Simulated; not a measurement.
Here is the system:

```xyz
4
Lattice="3.7570 0.0000 0.0000 1.8785 3.2536 0.0000 1.8785 -1.0845 6.7746" Properties=species:S:1:pos:R:3 pbc="T T T"
Cr     3.7570     2.1691     6.7622
Ag     3.7570     2.1691     3.7499
Se     3.7570     2.1691     1.2468
Se     3.7570     0.0000     5.3985
```

Spin-polarised, with starting moments of sign Cr+ Ag0 Se0 Se0.

Method: PBEsol/PAW, no SOC. Γ-centred 10×10×10 mesh, Fermi–Dirac width 0.05 eV.

Question: Estimate the largest site moment.

Answer: 2.80 μB.

Question: What is the computed band gap?

Answer: 0.36 eV.

The magnetic state is the one reached from the starting moments; the real material's order can differ, and small cells can't hold many antiferromagnetic ones. The cells carry an imposed strain or load. No phonon test of stability was made. The cell was made from CrAgSe2 (space group R3m, No. 160; ferromagnetic) by this change: biaxial strain +2.06 %, plane normal [001], relaxed out of plane.
